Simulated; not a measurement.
Start of a relaxation of (Zr,Si)O2 alloy cell Zr3O8Si (tetragonal zirconia type start), prepared with a machine-learned potential:

```yaml
crystal:
  lattice:
    - [3.50991, 3.54428, -0.00232]
    - [-3.59558, 3.62939, -0.00322]
    - [0.00142, -0.00799, 10.39492]
  atoms:
    - { symbol: Zr, position: [0.49358, 0.00098, 0.24380] }
    - { symbol: Zr, position: [0.49462, 0.00116, 0.74613] }
    - { symbol: Si, position: [0.99376, 0.50142, 0.24495] }
    - { symbol: Zr, position: [0.99480, 0.50116, 0.75800] }
    - { symbol: Si, position: [0.99479, 0.00140, 0.00370] }
    - { symbol: Zr, position: [0.99320, 0.00156, 0.49069] }
    - { symbol: Zr, position: [0.49516, 0.50138, 0.00492] }
    - { symbol: Zr, position: [0.49339, 0.50143, 0.50259] }
    - { symbol: O, position: [0.24067, 0.65217, 0.16338] }
    - { symbol: O, position: [0.24095, 0.74428, 0.64963] }
    - { symbol: O, position: [0.74715, 0.35029, 0.16316] }
    - { symbol: O, position: [0.74748, 0.25794, 0.64953] }
    - { symbol: O, position: [0.31628, 0.80756, 0.40177] }
    - { symbol: O, position: [0.17007, 0.78800, 0.91358] }
    - { symbol: O, position: [0.67016, 0.19465, 0.40167] }
    - { symbol: O, position: [0.81993, 0.21526, 0.91375] }
    - { symbol: O, position: [0.24191, 0.15218, 0.08535] }
    - { symbol: O, position: [0.24095, 0.24429, 0.59907] }
    - { symbol: O, position: [0.74836, 0.85044, 0.08542] }
    - { symbol: O, position: [0.74739, 0.75792, 0.59904] }
    - { symbol: O, position: [0.16829, 0.28746, 0.33495] }
    - { symbol: O, position: [0.31808, 0.30799, 0.84685] }
    - { symbol: O, position: [0.81830, 0.71479, 0.33498] }
    - { symbol: O, position: [0.67211, 0.69501, 0.84689] }
```

Computed with PBE (plane waves to 420 eV, PAW). No spin–orbit coupling. Its k-point mesh 5×5×2, Fermi–Dirac width 0.01 eV.

Held fixed: nothing of the cell; free forces relaxed under 0.03 eV/Å.

Q: What does it relax into, and how much energy is released?

A: The energy falls by 0.114 eV, and the end has space group P2/c.

```yaml
crystal:
  lattice:
    - [3.47184, 3.52428, -0.00017]
    - [-3.56530, 3.61755, -0.00007]
    - [0.00006, -0.00032, 10.35223]
  atoms:
    - { symbol: Zr, position: [0.49423, 0.00129, 0.24498] }
    - { symbol: Zr, position: [0.49425, 0.00129, 0.74885] }
    - { symbol: Si, position: [0.99423, 0.50129, 0.24461] }
    - { symbol: Zr, position: [0.99423, 0.50129, 0.75450] }
    - { symbol: Si, position: [0.99421, 0.00127, 0.00404] }
    - { symbol: Zr, position: [0.99422, 0.00127, 0.49415] }
    - { symbol: Zr, position: [0.49422, 0.50128, 0.00367] }
    - { symbol: Zr, position: [0.49420, 0.50127, 0.49981] }
    - { symbol: O, position: [0.24216, 0.65661, 0.16367] }
    - { symbol: O, position: [0.23888, 0.75709, 0.65217] }
    - { symbol: O, position: [0.74631, 0.34596, 0.16366] }
    - { symbol: O, position: [0.74956, 0.24547, 0.65216] }
    - { symbol: O, position: [0.31305, 0.80875, 0.40398] }
    - { symbol: O, position: [0.17444, 0.78761, 0.91381] }
    - { symbol: O, position: [0.67543, 0.19386, 0.40397] }
    - { symbol: O, position: [0.81397, 0.21489, 0.91380] }
    - { symbol: O, position: [0.24214, 0.15660, 0.08499] }
    - { symbol: O, position: [0.23889, 0.25709, 0.59649] }
    - { symbol: O, position: [0.74629, 0.84595, 0.08499] }
    - { symbol: O, position: [0.74957, 0.74547, 0.59649] }
    - { symbol: O, position: [0.17448, 0.28767, 0.33485] }
    - { symbol: O, position: [0.31302, 0.30870, 0.84468] }
    - { symbol: O, position: [0.81401, 0.71496, 0.33484] }
    - { symbol: O, position: [0.67539, 0.69381, 0.84467] }
```
